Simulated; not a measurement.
## CsSnBr3: pressure series

Start from CsSnBr3 in the cubic perovskite structure (space group Pm-3m, No. 221; a = 5.896 Å).

Cell and atoms are relaxed at each pressure.

Levels (PAW, earlier PAW set): PBE (420 eV, no spin-orbit coupling); PBEsol (420 eV, no spin-orbit coupling).

The base cell above is that of PBE; each level relaxes its own structures.

| case | band gap, PBE | band gap, PBEsol |
|---|---|---|
| pressure −2 GPa | 1.24 eV | 0.80 eV |
| pressure −1 GPa | 0.92 eV | 0.49 eV |
| pressure 0.9 GPa | 0.44 eV | zero |
| pressure 2.1 GPa | 0.17 eV | zero |
| pressure 4.5 GPa | zero | zero |
| pressure 9 GPa | zero | zero |
| pressure 15 GPa | zero | zero |
| pressure 22.5 GPa | zero | zero |
| pressure 30 GPa | zero | zero |

The two levels differ by at most about 0.44 eV. Near ties aside, they put the cases in the same order.

A case with no gap was solved on a k-mesh chosen for an insulator, which is coarse for it. Load acts through the strain it causes; cell and atoms are relaxed under it. Stability against distortions was not tested. Competing high-pressure phases were not computed. The final runs are not spin-polarised. Many cubic perovskites are stable only at high temperature; tilts and polar distortions were not tested. A zero or small gap of CsSnBr3, CsSnBr3 under pressure 2.1 GPa, CsSnBr3 under pressure 4.5 GPa and CsSnBr3 under pressure 9 GPa can be the functional's error rather than a property of the material.
